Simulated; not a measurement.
Results of BLYP (plane waves, PAW) for C11b WSi2.

Settings: plane-wave cutoff 520 eV, 24×24×24 k mesh, Fermi–Dirac smearing 0.05 eV, no spin polarisation, scalar-relativistic PAW data made under PBE.

Computed at the level's own relaxed cell.

Problem. Give the computed bulk modulus, volume per atom, pressure derivative B′ of the bulk modulus, lattice constant a and c axis length.

Solution. 
* **bulk modulus**: 182 GPa
* **volume per atom**: 14.30 Å³/atom
* **pressure derivative B′ of the bulk modulus**: 4.7
* **lattice constant a**: 3.285 Å
* **c axis length**: 7.947 Å

The run finds no gap.

Measured, for comparison: lattice constant a 3.214 Å, lattice parameter c 7.831 Å (temperature not stated, not corrected to a static lattice; as tabulated in Pavlosiuk et al. (2022), arXiv:2202.05362). Computed (rounded) less measured: lattice constant a +2.2 %, lattice parameter c +1.5 %.

Note: the bulk modulus comes from volumes at which shape and atoms were relaxed.

Spin–orbit coupling is not included.

Static lattice: no zero-point or thermal effects.
